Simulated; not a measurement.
Starting geometry of a relaxation of a model of amorphous Si24O18C12N12H6, as a relaxation without the moments of this run left it. It is a model cell: composition and starting density were chosen by hand, and all elements were melted together.

```yaml
crystal:
  lattice:
    - [10.12577, -0.40180, 0.19454]
    - [-0.40180, 9.89168, -0.10162]
    - [0.19454, -0.10162, 9.49782]
  atoms:
    - { symbol: Si, position: [0.16446, 0.52158, 0.57992] }
    - { symbol: Si, position: [0.94803, 0.58641, 0.50603] }
    - { symbol: Si, position: [0.85215, 0.15553, 0.81991] }
    - { symbol: Si, position: [0.35956, 0.76439, 0.62724] }
    - { symbol: Si, position: [0.08837, 0.60719, 0.80483] }
    - { symbol: Si, position: [0.46187, 0.50325, 0.35886] }
    - { symbol: Si, position: [0.84661, 0.45295, 0.70346] }
    - { symbol: Si, position: [0.77283, 0.96830, 0.25742] }
    - { symbol: Si, position: [0.40199, 0.03716, 0.03708] }
    - { symbol: Si, position: [0.34268, 0.18555, 0.23218] }
    - { symbol: Si, position: [0.37006, 0.69179, 0.92105] }
    - { symbol: Si, position: [0.54193, 0.38634, 0.63262] }
    - { symbol: Si, position: [0.33671, 0.62528, 0.21671] }
    - { symbol: Si, position: [0.69455, 0.11170, 0.01344] }
    - { symbol: Si, position: [0.20773, 0.89098, 0.87889] }
    - { symbol: Si, position: [0.78623, 0.79153, 0.00008] }
    - { symbol: Si, position: [0.32415, 0.45792, 0.94419] }
    - { symbol: Si, position: [0.09500, 0.85924, 0.50029] }
    - { symbol: Si, position: [0.44709, 0.09031, 0.76029] }
    - { symbol: Si, position: [0.55777, 0.12458, 0.44797] }
    - { symbol: Si, position: [0.74841, 0.65537, 0.27389] }
    - { symbol: Si, position: [0.90843, 0.82733, 0.73118] }
    - { symbol: Si, position: [0.07452, 0.02992, 0.32790] }
    - { symbol: Si, position: [0.15631, 0.76468, 0.17664] }
    - { symbol: O, position: [0.81469, 0.02307, 0.57393] }
    - { symbol: O, position: [0.92560, 0.03878, 0.27002] }
    - { symbol: O, position: [0.45972, 0.55996, 0.89170] }
    - { symbol: O, position: [0.22330, 0.83829, 0.58980] }
    - { symbol: O, position: [0.66993, 0.06817, 0.33695] }
    - { symbol: O, position: [0.41897, 0.12842, 0.36632] }
    - { symbol: O, position: [0.93631, 0.52410, 0.83541] }
    - { symbol: O, position: [0.61867, 0.55633, 0.32455] }
    - { symbol: O, position: [0.07441, 0.02632, 0.50340] }
    - { symbol: O, position: [0.76573, 0.78012, 0.82480] }
    - { symbol: O, position: [0.86742, 0.58578, 0.35530] }
    - { symbol: O, position: [0.17949, 0.14402, 0.25536] }
    - { symbol: O, position: [0.60021, 0.27812, 0.51375] }
    - { symbol: O, position: [0.86618, 0.28932, 0.71973] }
    - { symbol: O, position: [0.72797, 0.66484, 0.10113] }
    - { symbol: O, position: [0.53911, 0.07149, 0.91070] }
    - { symbol: O, position: [0.20900, 0.88760, 0.05676] }
    - { symbol: O, position: [0.74797, 0.81655, 0.32793] }
    - { symbol: C, position: [0.96607, 0.76824, 0.99656] }
    - { symbol: C, position: [0.28754, 0.06375, 0.86652] }
    - { symbol: C, position: [0.45243, 0.88445, 0.13391] }
    - { symbol: C, position: [0.52855, 0.00762, 0.60262] }
    - { symbol: C, position: [0.37588, 0.37244, 0.23264] }
    - { symbol: C, position: [0.42129, 0.75392, 0.09633] }
    - { symbol: C, position: [0.33412, 0.30462, 0.83418] }
    - { symbol: C, position: [0.04163, 0.79522, 0.85825] }
    - { symbol: C, position: [0.86417, 0.00780, 0.68810] }
    - { symbol: C, position: [0.24065, 0.19916, 0.87833] }
    - { symbol: C, position: [0.34235, 0.58021, 0.58817] }
    - { symbol: C, position: [0.11037, 0.23451, 0.89890] }
    - { symbol: N, position: [0.12526, 0.86415, 0.32133] }
    - { symbol: N, position: [0.00459, 0.14543, 0.90835] }
    - { symbol: N, position: [0.00048, 0.72354, 0.11478] }
    - { symbol: N, position: [0.95465, 0.76084, 0.56792] }
    - { symbol: N, position: [0.49255, 0.86530, 0.55895] }
    - { symbol: N, position: [0.34879, 0.81375, 0.80718] }
    - { symbol: N, position: [0.44521, 0.49227, 0.54156] }
    - { symbol: N, position: [0.33062, 0.45297, 0.12948] }
    - { symbol: N, position: [0.21449, 0.58264, 0.92577] }
    - { symbol: N, position: [0.67577, 0.46549, 0.71787] }
    - { symbol: N, position: [0.44071, 0.27199, 0.74868] }
    - { symbol: N, position: [0.74656, 0.94933, 0.07390] }
    - { symbol: H, position: [0.64634, 0.54082, 0.78482] }
    - { symbol: H, position: [0.56992, 0.82397, 0.50720] }
    - { symbol: H, position: [0.08825, 0.33976, 0.88830] }
    - { symbol: H, position: [0.47247, 0.90900, 0.24468] }
    - { symbol: H, position: [0.62862, 0.01265, 0.64548] }
    - { symbol: H, position: [0.02658, 0.04791, 0.92427] }
```

Computed with PBE, scalar-relativistic without spin-orbit coupling (plane waves to 420 eV, PAW). Sampling: the zone centre alone; Fermi-Dirac width 0.01 eV; collinear spin, started from moments on atoms (at the end a net moment of 0.0 μB, with unpaired spins of both signs, a broken-symmetry state; no other order was tried). The cell may change its volume and shape.

Cut-offs for bonds: Si-Si 2.60 Å, Si-O 2.04 Å, Si-C 2.19 Å, Si-N 2.06 Å, Si-H 1.70 Å, O-O 1.58 Å, O-C 1.70 Å, O-N 1.64 Å, O-H 1.16 Å, C-C 1.78 Å, C-N 1.70 Å, C-H 1.32 Å, N-N 1.70 Å, N-H 1.28 Å, H-H 0.90 Å. Two cations that share two anions don't count as bonded, nor two that share one unless they lie closer than Si-Si 2.38 Å, Si-C 2.00 Å, C-C 1.63 Å.

Problem. What does the relaxation do?

Solution. The energy falls by 1 meV/atom in 8 steps, and the largest force component goes from 0.39 to 0.019 eV/Å. The calculation finished and met its thresholds. The volume changes by +0.1 %, to 950.1 Å³ (the energy change holds a step of up to some meV/atom where a fresh plane-wave basis is taken at the new cell). Stress components of up to 0.0 GPa stay. Mean coordination at one set of cut-offs (metal atoms count anions alone where O, N, F or Cl are present): Si 3.92 to 3.92, O 2.00 to 2.00, C 3.25 to 3.25, N 2.92 to 2.92, H 1.00 to 1.00.

Problem. Which 12 atoms move most, and how (Å, apart from the cell's own change and a common shift)?

Solution. 
```tsv
atom	dx	dy	dz
H72	0.01	-0.04	-0.11
Si1	0.00	0.09	0.05
C47	0.09	-0.03	-0.05
H69	-0.01	-0.02	0.07
N56	0.00	-0.03	-0.04
H67	-0.03	-0.03	0.03
Si5	-0.02	0.01	0.04
N61	-0.03	-0.04	-0.02
H68	0.00	0.04	-0.03
Si13	-0.02	-0.04	0.00
H71	0.02	0.03	0.01
N59	0.02	0.02	0.02
```
